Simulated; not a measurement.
By hand: formation energy of CaF2 (distorted fluorite, R-3m) from the elements

This concerns the formation energy of CaF2 (distorted fluorite, R-3m) from the elements. Reaction: Ca (fcc) + F2 (gas) → CaF2 (distorted fluorite). Negative: the products are lower in energy. The value is per atom of the solid.

CaF2 (distorted fluorite, R-3m), 9 atoms in the cell, strained: lattice held at the given values. Conventional cell: a = b = 3.8403 Å, c = 9.5090 Å, α = β = 90.00°, γ = 120.00°.

The program with PAW potentials; structures come from PBE relaxations, nuclei static, no net charge. The program runs with its PAW set soft_1. Other levels take these structures. The lattices are those relaxed with PBE or held as stated, so at other levels the solids can be strained, which adds to the spread. A dispersion term (D3(BJ), or D4 for r2SCAN) was computed beside these levels and is taken off wherever the name lacks it. Space groups of crystals are read within 0.01 Å.

Total energies of the cells in eV, at zero smearing width. They compare only within one column; the weights balance every element.

```tsv
cell	atoms	weight	PBE	LDA
CaF2 (distorted fluorite)	9	+1	-10319.42142	-10099.82953
Ca (fcc)	1	−3	-1816.86287	-1772.58276
F2 (gas)	2	−3	-1611.20111	-1581.39104
```

PBE: (-10319.42142) − 3 × (-1816.86287) − 3 × (-1611.20111) = -35.229 eV; dividing by 9 atoms gives -3.91 eV/atom.

LDA: (-10099.82953) − 3 × (-1772.58276) − 3 × (-1581.39104) = -37.908 eV; dividing by 9 atoms gives -4.21 eV/atom.

What follows from the PBE value: A formula unit of CaF2 has 3 atoms, so it forms with -3.9144 × 3 = -11.743 eV, or -1133.0 kJ/mol at 96.485 kJ/mol per eV.
